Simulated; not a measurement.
**NbRu (P4/mmm, No. 123, 2 atoms in the cell; start mp-432): cohesive energy by level of theory**

No measured value is used here.

```csv
level (code),value (eV/atom),cell (Å³/atom)
LDA,8.81,15.18
PBEsol,7.91,15.48
r²SCAN,6.59,15.79
```

Free atoms are spin-polarised, in the lowest state found; at levels without +SOC their spin–orbit coupling is left out.  LDA, PBEsol, r²SCAN: the run has no spin polarisation, so it can have missed a magnetic state. LDA, PBEsol, r²SCAN: the relaxation could not lower the start's symmetry, so the cell can be a saddle point above a distorted one. LDA, PBEsol: the free Nb atom has no gap and partly filled levels at the Fermi energy, so its electronic state is in doubt. Each level is taken at its own relaxed cell. Cutoffs differ between the levels. The program's density-functional and Hartree–Fock values are scalar-relativistic unless marked +SOC, with PAW data made under PBE.

A start named mp-… is a Materials Project structure, which need not be a measured phase.

The program is a quantum-chemistry and plane-wave code.
